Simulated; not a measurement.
## PbTiO3: pressure −2 GPa

The reference is PbTiO₃ (space group P4mm, No. 99; a = 3.839 Å, c = 4.781 Å).

Perturbation: a negative pressure, −2 GPa.

Computed with PBE/PAW, no spin-orbit coupling. Γ-centred 9×9×7 mesh, Fermi–Dirac width 0.05 eV.

```csv
quantity,base,changed,shift
density,7.14 g/cm³,6.82 g/cm³,-0.32 g/cm³
lattice parameter a,3.839 Å,3.847 Å,+0.008 Å
c/a ratio,1.245,1.296,+0.051
shortest interatomic distance,1.740 Å,1.731 Å,-0.009 Å
enthalpy H = E + PV relative to the base's energy,–,-0.18 eV/atom,–
band gap,1.97 eV,2.08 eV,+0.11 eV
gap character,"indirect, X → Z","indirect, X → Z",–
smallest direct gap,2.89 eV,2.85 eV,-0.04 eV
mean gap deformation potential ΔEg/Δln V,–,+2.3 eV,–
width of the top valence band,1.37 eV,1.26 eV,-0.115 eV
"valley order (the lowest conduction-band minima on the path, energy above the VBM, named in the base's zone)","Z (0, 0, 1/2) 1.97 eV; M (1/2, 1/2, 0) 2.82 eV; X (0, 1/2, 0) 2.89 eV; A (1/2, 1/2, 1/2) 2.98 eV","Z (0, 0, 1/2) 2.08 eV; X (0, 1/2, 0) 2.85 eV; M (1/2, 1/2, 0) 2.86 eV; A (1/2, 1/2, 1/2) 2.99 eV",–
```

Spin-orbit coupling, missing from the scalar runs, can matter with Pb. Load acts through the strain it causes; cell and atoms are relaxed under it. No phonon test of stability was made. All final runs are without spin polarisation.
